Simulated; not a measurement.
The reference is WSe$_{2}$ (space group Fm-3m, No. 225; ferromagnetic; a hypothetical phase, not in the database extracts checked).

```
CELL_PARAMETERS angstrom
      0.00000     3.13109     3.13109
      3.13109     0.00000     3.13109
      3.13109     3.13109     0.00000
ATOMIC_POSITIONS crystal
  W  0.00000 0.00000 0.00000
  Se 0.25000 0.25000 0.25000
  Se 0.75000 0.75000 0.75000
```

Cartesian axes are those of the cell as printed.

Method: plane-wave PAW DFT at the r2SCAN level (unnamed code 500 eV), spin-orbit coupling left out.

Modification: a free-standing slab of 2 layers (6 atoms, 3 a layer) is cut normal to [111], with 15 Å of vacuum; its atoms are relaxed with the in-plane cell held at bulk, in ferromagnetic order.

Problem. Estimate the effect on the excess energy per area of both faces.

Solution. The excess energy per area of both faces (slab less bulk energy over the cell's area: twice a surface energy for a thick slab, which 2 layers are not) is 0.54 J/m² (uncertain by up to 0.06 J/m²).

Problem. How does this affect the gap character?

Solution. The bulk reference is a metal, while the slab has a gap. It is indirect, Γ–M (20 % along) → M, with the two edges in opposite spin channels.

Other magnetic orders of this hypothetical phase were not ruled out; real WSe$_{2}$ is a layered, non-magnetic semiconductor. The excess energy carries the mismatch between the slab's and the bulk's meshes. Spin-orbit coupling, missing from the scalar runs, can matter with W. No phonon test of stability was made. Where the two band edges lie in opposite spin channels, the gap is a spin-flip gap. k-point labels follow each cell's own Brillouin zone.
